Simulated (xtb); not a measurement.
xtb 6.7.1, GFN2-xTB: W(NH)(F)(NMe2)3 (C[N](C)[W](=[NH])([F])([N](C)C)[N](C)C), 31 atoms. The geometry is a generated start, not checked to be a minimum at this level.

| Item | Result |
|---|---|
| method | GFN2-xTB |
| --acc | 1 (default) |
| --etemp (K) | 300 (default) |
| detailed input (--input) | none: ANC optimiser, Lindh (1995) Hessian, microcycle=20, maxdispl=1.0, hlow=0.01 (default) |
| basis functions | 73 |
| valence electrons | 76 |

Charge 0 and multiplicity 1 are set for this test and not shown to be the ground state.

The structure is relaxed from this start with --opt LEVEL for the levels crude, sloppy, loose, lax, normal, tight, vtight, extreme, once each. Up to the end of the extreme run atoms move by at most 0.65 Å along an axis.

**Question.** Choose the cheapest level whose final energy lies within 1 meV of that of extreme.

**Answer.** normal: 21 cycles against 44, ending 0.17 meV above.

| level | cycles | energy above the extreme run (meV) | gradient norm (eV/Å) |
|---|---|---|---|
| crude | 1 | 10 | 0.12 |
| sloppy | 1 | 10 | 0.12 |
| loose | 1 | 10 | 0.12 |
| lax | 1 | 10 | 0.12 |
| normal | 21 | 0.17 | 0.033 |
| tight | 22 | 0.15 | 0.018 |
| vtight | 44 | under 0.01 | 0.0011 |
| extreme | 44 | — | 0.0011 |
